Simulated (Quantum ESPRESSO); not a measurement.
Quantum ESPRESSO 7.5, DFT, PBE, plane waves, SSSP 1.1.2 efficiency PBE: Cu(100) slab of 3 layers, 1x1, atoms displaced, unrelaxed, 3 atoms. Basis and mesh were picked for this test and aren't claimed converged.

| Item | Result |
|---|---|
| cell | 2.56, 2.56, 12.62 Å; 90, 90, 90° |
| distance to the nearest atom | 2.49 to 2.50 Å |
| task | scf |
| k mesh | 9×9×1 |
| ecutwfc | 45 Ry |
| ecutrho | 360 Ry |
| occupations | smearing |
| smearing | mv |
| degauss | 0.02 Ry |
| conv_thr | 3e-09 Ry |
| tprnfor | true |
| tstress | false |
| k-point pools (-nk) | 8 |
| diagonalization | david (default) |
| mixing_mode | plain (default) |
| mixing_beta | 0.7 (default) |
| mixing_ndim | 8 (default) |
| k-points computed | 41 |
| bands | 35 |
| electrons | 57 |
| G-vectors of the density | 64247 |
| FFT grid | 30×30×144 |

One run each. The counts of a restarted run leave out the earlier run.

All on 8 ranks. Base settings, kept where nothing else is said: startingwfc = atomic+random (default), startingpot = atomic (default), start = no earlier run (default). The settings tried:
- startingpot = file, start = density of a run with one atom 0.03 Å away
- startingwfc = atomic
- the base settings
- startingwfc = random
- startingwfc = file, start = orbitals of a run with one atom 0.03 Å away
- startingwfc = file, startingpot = file, start = density and orbitals of a run with one atom 0.03 Å away

Q: Name the extremes by SCF iterations: fewest, most, and any that don't converge.

A: Fewest SCF iterations: startingpot = file, start = density of a run with one atom 0.03 Å away (15); startingwfc = file, startingpot = file, start = density and orbitals of a run with one atom 0.03 Å away (15). Most among those that reach the base run's result: the base settings (28); startingwfc = random (27); startingwfc = atomic (27); startingwfc = file, start = orbitals of a run with one atom 0.03 Å away (26). All converged.

| setting | SCF iterations | end |
|---|---|---|
| startingpot = file, start = density of a run with one atom 0.03 Å away | 15 | converged |
| startingwfc = file, startingpot = file, start = density and orbitals of a run with one atom 0.03 Å away | 15 | converged |
| startingwfc = file, start = orbitals of a run with one atom 0.03 Å away | 26 | converged |
| startingwfc = atomic | 27 | converged |
| startingwfc = random | 27 | converged |
| the base settings | 28 | converged |
